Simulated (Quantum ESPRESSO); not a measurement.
**Quantum ESPRESSO run on Ag3As (P6_3/mmc, 8 atoms in the cell): self-consistent single point**

Method of the run: LDA (PZ), GBRV 1.5 ultrasoft (LDA) pseudopotentials (plane waves; Quantum ESPRESSO 7.5).

This input was run:

```fortran
&CONTROL
    calculation = 'scf'
    prefix = 'Ag3As'
    outdir = './out'
    pseudo_dir = './'
    tprnfor = .true.
    tstress = .true.
/
&SYSTEM
    ibrav = 0
    celldm(1) = 11.2250492717
    nat = 8
    ntyp = 2
    ecutwfc = 40
    ecutrho = 320
    occupations = 'smearing'
    smearing = 'fd'
    degauss = 0.0073499
/
&ELECTRONS
    conv_thr = 1.0e-11
/
ATOMIC_SPECIES
Ag   107.8682  ag_lda_v1.4.uspp.F.UPF
As    74.9216  as_lda_v1.uspp.F.UPF
ATOMIC_POSITIONS {angstrom}
Ag    1.4844606127    0.8570537344    3.6003075000
Ag    1.4855595202    4.2871720354    1.2001025000
Ag    0.0000000000    1.7141074687    1.2001025000
Ag    2.9700201329    3.4301183010    3.6003075000
Ag    4.4555796531    0.8570537344    3.6003075000
Ag   -1.4855595202    4.2871720354    1.2001025000
As    2.9700201329    1.7147419233    1.2001025000
As    0.0000000000    3.4294838465    3.6003075000
K_POINTS {automatic}
4 4 4  0 0 0
CELL_PARAMETERS {alat}
   1.0000000000     0.0000000000     0.0000000000
  -0.5000000000     0.8660254038     0.0000000000
   0.0000000000     0.0000000000     0.8081443534
```

Output (repeated stretches shortened):

```
     Message from routine setup:
     using ibrav=0 with symmetry is DISCOURAGED, use correct ibrav instead
     G-vector sticks info
     --------------------
     sticks:   dense  smooth     PW     G-vecs:    dense   smooth      PW
     Sum        2773    1393    397                95583    33841    5263

     bravais-lattice index     =            0
     lattice parameter (alat)  =      11.2250  a.u.
     unit-cell volume          =     989.8841 (a.u.)^3
     number of atoms/cell      =            8
     number of atomic types    =            2
     number of electrons       =       124.00
     number of Kohn-Sham states=           74
     kinetic-energy cutoff     =      40.0000  Ry
     charge density cutoff     =     320.0000  Ry
     scf convergence threshold =      1.0E-11
     mixing beta               =       0.7000
     number of iterations used =            8  plain     mixing
     Exchange-correlation= SLA  PZ   NOGX NOGC
                           (   1   1   0   0   0   0   0)

     crystal axes: (cart. coord. in units of alat)
               a(1) = (   1.000000   0.000000   0.000000 )
               a(2) = (  -0.500000   0.866025   0.000000 )
               a(3) = (   0.000000   0.000000   0.808144 )

     reciprocal axes: (cart. coord. in units 2 pi/alat)
               b(1) = (  1.000000  0.577350 -0.000000 )
               b(2) = (  0.000000  1.154701  0.000000 )
               b(3) = (  0.000000 -0.000000  1.237403 )

     ./ag_lda_v1.4.uspp.F.UPF
     Pseudo is Ultrasoft + core correction, Zval = 19.0
     Using radial grid of  887 points,  6 beta functions with:
     Q(r) pseudized with  6 coefficients,  rinner =    1.300   1.300   1.300
                                                       1.300   1.300

     ./as_lda_v1.uspp.F.UPF
     Pseudo is Ultrasoft + core correction, Zval =  5.0
     Using radial grid of  875 points,  6 beta functions with:
     Q(r) pseudized with  8 coefficients,  rinner =    1.300   1.300   1.300
                                                       1.300   1.300

     atomic species   valence    mass     pseudopotential
     Ag               19.00   107.86820     Ag( 1.00)
     As                5.00    74.92160     As( 1.00)

     24 Sym. Ops., with inversion, found (12 have fractional translation)

   Cartesian axes

     site n.     atom                  positions (alat units)
         1        Ag     tau(   1) = (   0.2499075   0.1442842   0.6061083  )
         2        Ag     tau(   2) = (   0.2500925   0.7217412   0.2020361  )
         3        Ag     tau(   3) = (   0.0000000   0.2885683   0.2020361  )
         4        Ag     tau(   4) = (   0.5000000   0.5774571   0.6061083  )
         5        Ag     tau(   5) = (   0.7500925   0.1442842   0.6061083  )
         6        Ag     tau(   6) = (  -0.2500925   0.7217412   0.2020361  )
         7        As     tau(   7) = (   0.5000000   0.2886751   0.2020361  )
         8        As     tau(   8) = (   0.0000000   0.5773503   0.6061083  )

     number of k points=    12  Fermi-Dirac smearing, width (Ry)=  0.0073
                       cart. coord. in units 2pi/alat
        k(    1) = (   0.0000000   0.0000000   0.0000000), wk =   0.0312500
        k(    2) = (   0.0000000   0.0000000   0.3093507), wk =   0.0625000
        k(    3) = (   0.0000000   0.0000000  -0.6187013), wk =   0.0312500
   [... 9 lines left out ...]

     Dense  grid:    95583 G-vectors     FFT dimensions: (  64,  64,  54)

     Smooth grid:    33841 G-vectors     FFT dimensions: (  45,  45,  40)

     Initial potential from superposition of free atoms

     starting charge     120.9994, renormalised to     124.0000

     Self-consistent Calculation

     iteration #  1     ecut=    40.00 Ry     beta= 0.70
     Davidson diagonalization with overlap
     ethr =  1.00E-02,  avg # of iterations =  2.4

     total energy              =   -1847.67254121 Ry
     estimated scf accuracy    <      10.24057939 Ry

     iteration #  2     ecut=    40.00 Ry     beta= 0.70
     Davidson diagonalization with overlap
     ethr =  8.26E-03,  avg # of iterations =  2.0

     total energy              =   -1851.30708955 Ry
     estimated scf accuracy    <      16.44209237 Ry

     iteration #  3     ecut=    40.00 Ry     beta= 0.70
     Davidson diagonalization with overlap
     ethr =  8.26E-03,  avg # of iterations =  2.0

     total energy              =   -1853.71590600 Ry
     estimated scf accuracy    <       0.44232173 Ry

   [... 7 blocks of this kind left out ...]

     iteration # 11     ecut=    40.00 Ry     beta= 0.70
     Davidson diagonalization with overlap
     ethr =  2.73E-12,  avg # of iterations =  2.5

     total energy              =   -1853.76572554 Ry
     estimated scf accuracy    <          1.4E-11 Ry

     iteration # 12     ecut=    40.00 Ry     beta= 0.70
     Davidson diagonalization with overlap
     ethr =  1.00E-13,  avg # of iterations =  4.4

     End of self-consistent calculation

          k = 0.0000 0.0000 0.0000 (  4303 PWs)   bands (ev):

   -77.8487 -77.8408 -77.8408 -77.8401 -77.8365 -77.8365 -41.4512 -41.4451
   -41.4319 -41.4150 -41.4150 -41.4071 -41.4071 -41.4054 -41.4054 -41.3778
   -41.3730 -41.3730 -41.3594 -41.3594 -41.3589 -41.3521 -41.3521 -41.3474
   [... 7 lines left out ...]

          k = 0.0000 0.0000 0.3094 (  4236 PWs)   bands (ev):

   -77.8475 -77.8414 -77.8401 -77.8401 -77.8371 -77.8371 -41.4499 -41.4452
   -41.4266 -41.4266 -41.4208 -41.4144 -41.4144 -41.3881 -41.3881 -41.3735
   -41.3714 -41.3714 -41.3698 -41.3581 -41.3581 -41.3519 -41.3517 -41.3517
   [... 7 lines left out ...]

   [... 10 blocks of this kind left out ...]

     the Fermi energy is    13.8603 ev

!    total energy              =   -1853.76572554 Ry
     estimated scf accuracy    <          4.0E-14 Ry
     smearing contrib. (-TS)   =      -0.00761306 Ry
     internal energy E=F+TS    =   -1853.75811248 Ry

     The total energy is F=E-TS. E is the sum of the following terms:
     one-electron contribution =    -951.30327876 Ry
     hartree contribution      =     527.12318199 Ry
     xc contribution           =    -233.58996716 Ry
     ewald contribution        =   -1195.98804855 Ry

     convergence has been achieved in  12 iterations

     Forces acting on atoms (cartesian axes, Ry/au):

     atom    1 type  1   force =    -0.00335375   -0.00193629    0.00000000
     atom    2 type  1   force =     0.00335375    0.00193629    0.00000000
     atom    3 type  1   force =    -0.00000000   -0.00387257    0.00000000
     atom    4 type  1   force =     0.00000000    0.00387257   -0.00000000
     atom    5 type  1   force =     0.00335375   -0.00193629    0.00000000
     atom    6 type  1   force =    -0.00335375    0.00193629   -0.00000000
     atom    7 type  2   force =     0.00000000    0.00000000    0.00000000
     atom    8 type  2   force =    -0.00000000   -0.00000000    0.00000000

     Total force =     0.009486     Total SCF correction =     0.000000

          total   stress  (Ry/bohr**3)                   (kbar)     P=     -111.74
  -0.00075605   0.00000000   0.00000000         -111.22        0.00        0.00
   0.00000000  -0.00075605   0.00000000            0.00     -111.22        0.00
   0.00000000   0.00000000  -0.00076676            0.00        0.00     -112.79

   JOB DONE.
```

The run converged in 12 iterations.

The starting cell comes from a database of computed structures (which also holds hypothetical and non-ambient phases and stackings), without a prior relaxation at this level. With a pressure of about -11 GPa the cell is away from its equilibrium volume at this level. The run gives no clean gap (levels at the Fermi energy touch, overlap or are partly filled at this smearing), which alone does not show that the compound is a metal.

Cost on one core of a shared machine: roughly 2 min.
